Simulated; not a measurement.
Base system: Mg$_{2}$Ge in the anti-fluorite structure (space group Fm-3m, No. 225; a = 6.421 Å). Axes: x, y, z lie along the cube axes.

Computed with PBE, no spin-orbit coupling, earlier PAW set.

A first run, uniaxial strain ε_zz = +0.44 %, gives secant values C11 ≈ 110 GPa and C12 ≈ 21 GPa from its stress. A second run applies isotropic strain −1.25 %.

Q: What does linear elasticity predict for the bulk modulus −ΔP/(ΔV/V₀) in the second run, and what does the run give?

A: Linear elasticity: (C11 + 2 C12)/3 = 51 GPa. The run gives 55 GPa; any difference comes from nonlinear terms at these strains and numerical noise.

Whether these cells are dynamically stable was not tested.
